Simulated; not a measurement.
## Thickness series in ZrN

Base system: ZrN in the rock salt structure (space group Fm-3m, No. 225).

```
ZrN
1.0
    0.00000     2.29309     2.29309
    2.29309     0.00000     2.29309
    2.29309     2.29309     0.00000
N Zr
1 1
Cartesian
  0.00000   0.00000   0.00000
  2.29309   2.29309   2.29309
```

Cartesian axes are those of the cell as printed.

Free-standing slabs normal to the z axis with 15 Å of vacuum; in-plane cell held at bulk.

The values are results of DFT with r2SCAN, PAW potentials and a 500 eV plane-wave cutoff, spin-orbit coupling left out, not measurements.

Notes on the quantities. layer's space group: with vacuum; excess energy per area of both faces: slab less bulk energy over the cell's area: twice a surface energy (uncertain by up to 0.2 J/m²).

```json
[
 {"variant": "base", "layer's space group": "–", "excess energy per area of both faces": "–", "thickness between the outermost nuclei": "–", "shortest interatomic distance": "2.293 Å"},
 {"variant": "1 layer", "layer's space group": "P4/mmm (No. 123)", "excess energy per area of both faces": "3.92 J/m²", "thickness between the outermost nuclei": "–", "shortest interatomic distance": "2.293 Å"},
 {"variant": "2 layers", "layer's space group": "P4/nmm (No. 129)", "excess energy per area of both faces": "3.2 J/m²", "thickness between the outermost nuclei": "2.34 Å", "shortest interatomic distance": "2.231 Å"},
 {"variant": "3 layers", "layer's space group": "(withheld)", "excess energy per area of both faces": "(withheld)", "thickness between the outermost nuclei": "4.74 Å", "shortest interatomic distance": "(withheld)"},
 {"variant": "4 layers", "layer's space group": "P4/nmm (No. 129)", "excess energy per area of both faces": "3.2 J/m²", "thickness between the outermost nuclei": "6.93 Å", "shortest interatomic distance": "2.134 Å"},
 {"variant": "5 layers", "layer's space group": "P4/mmm (No. 123)", "excess energy per area of both faces": "3.1 J/m²", "thickness between the outermost nuclei": "9.29 Å", "shortest interatomic distance": "2.179 Å"},
 {"variant": "6 layers", "layer's space group": "P4/nmm (No. 129)", "excess energy per area of both faces": "3.1 J/m²", "thickness between the outermost nuclei": "11.56 Å", "shortest interatomic distance": "2.135 Å"},
 {"variant": "7 layers", "layer's space group": "P4/mmm (No. 123)", "excess energy per area of both faces": "3.2 J/m²", "thickness between the outermost nuclei": "13.85 Å", "shortest interatomic distance": "2.162 Å"}
]
```

Task: Fill in the withheld entries from the trend.

Result: 
- 3 layers, layer's space group: P4/mmm (No. 123)
- 3 layers, excess energy per area of both faces: 3.1 J/m²
- 3 layers, shortest interatomic distance: 2.157 Å

Slab and bulk use different k-meshes, which limits the precision of the excess energy. Relaxations keep the symmetry of their start, so a distortion to a lower symmetry or another phase is not found.
